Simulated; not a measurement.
Starting structure for a constructed model of the (0001) surface of hcp Mg, a layer of Re in place of the second plane (bottom of the slab: a bare face, its two planes held).

```yaml
crystal:
  lattice:
    - [3.19902, 0.00000, 0.00000]
    - [-1.59951, 2.77043, 0.00000]
    - [0.00000, 0.00000, 29.50000]
  atoms:
    - { symbol: Mg, position: [0.66667, 0.33333, 0.27851] }
    - { symbol: Mg, position: [0.33333, 0.66667, 0.36629] }
    - { symbol: Mg, position: [0.66667, 0.33333, 0.45408] }
    - { symbol: Mg, position: [0.33333, 0.66667, 0.54186] }
    - { symbol: Re, position: [0.66667, 0.33333, 0.63167] }
    - { symbol: Mg, position: [0.33333, 0.66667, 0.72149] }
```

These are PBE (plane waves to 420 eV, PAW) values and carry that method's errors.

Model: 6-atom slab, 13.1 Å thick at the start, 13x13x1 mesh, Fermi-Dirac 0.1 eV, dipole correction, 2 atoms held, the rest relaxed; held to the start's symmetry, so lower structures may exist; no spin, no spin-orbit, no U. Held atoms (counted from 1): 1, 2.

Problem. Which atoms move most when this structure relaxes, how far, and what energy is gained?

Solution. the energy falls by 0.76 eV. It is one candidate, not shown to be the stable structure of the face. Moves over a fifth of the largest (Å, atoms counted from 1):

```json
[
 {"atom": "Mg6", "Δx": "0.00", "Δy": "0.00", "Δz": "-0.95"},
 {"atom": "Re5", "Δx": "0.00", "Δy": "0.00", "Δz": "-0.43"}
]
```

Path of the relaxation:

```json
[
 {"step": "1", "E − E_final (eV)": "0.757", "largest force component (eV/Å)": "1.231"},
 {"step": "2", "E − E_final (eV)": "0.362", "largest force component (eV/Å)": "0.900"},
 {"step": "3", "E − E_final (eV)": "0.125", "largest force component (eV/Å)": "0.573"},
 {"step": "4", "E − E_final (eV)": "0.037", "largest force component (eV/Å)": "0.113"},
 {"step": "5", "E − E_final (eV)": "0.008", "largest force component (eV/Å)": "0.058"},
 {"step": "6", "E − E_final (eV)": "0.001", "largest force component (eV/Å)": "0.022"},
 {"step": "7", "E − E_final (eV)": "0.000", "largest force component (eV/Å)": "0.005"}
]
```
